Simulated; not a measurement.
A structure of (Li,Ag)NbO3 alloy cell AgLiNb2O6 (LiNbO3 type start) off equilibrium:

```
CELL_PARAMETERS angstrom
      2.73346    -4.73449     0.00000
      2.74370     1.58408     4.76570
     -5.44498    -3.14366     4.73438
ATOMIC_POSITIONS crystal
  Li 0.00327 0.40933 0.71155
  Ag 0.49888 0.00105 0.24610
  Li 0.99673 0.40933 0.21155
  Ag 0.50112 0.00105 0.74610
  Nb 0.99949 0.99615 0.00587
  Nb 0.50112 0.50231 0.49431
  Nb 0.00051 0.99615 0.50587
  Nb 0.49888 0.50231 0.99431
  O  0.72897 0.25567 0.56239
  O  0.20345 0.73871 0.06279
  O  0.20809 0.32736 0.47316
  O  0.70377 0.82190 0.98049
  O  0.07418 0.05232 0.76552
  O  0.59943 0.52679 0.26361
  O  0.79655 0.73871 0.56279
  O  0.27103 0.25568 0.06239
  O  0.29623 0.82190 0.48049
  O  0.79191 0.32736 0.97316
  O  0.92582 0.05232 0.26552
  O  0.40057 0.52679 0.76361
```

The numbers are results of PBE (plane waves to 420 eV, PAW), not measurements. No spin–orbit coupling; the runs are not spin-polarised. Its k-point mesh 4×4×3, Fermi–Dirac width 0.01 eV.

Task: What forces act on the atoms (eV/Å, in the order given), and what is the pressure?

Result: 
```
atom      Fx      Fy      Fz
----  ------  ------  ------
Li1    0.051  -0.011   0.048
Ag2   -0.027  -0.064   0.150
Li3    0.017   0.050   0.048
Ag4   -0.069   0.008   0.150
Nb5   -0.056  -0.037  -0.390
Nb6    0.021   0.001  -0.427
Nb7   -0.060  -0.030  -0.390
Nb8    0.011   0.017  -0.427
O9     0.113   0.319   0.082
O10    0.160   0.374   0.099
O11    0.318  -0.280   0.205
O12    0.198  -0.297   0.010
O13   -0.298  -0.113   0.055
O14   -0.422   0.009   0.168
O15    0.404  -0.049   0.099
O16    0.333  -0.061   0.082
O17   -0.158   0.320   0.010
O18   -0.083   0.415   0.205
O19   -0.247  -0.201   0.055
O20   -0.204  -0.370   0.168
```

Pressure: -3.56 GPa.
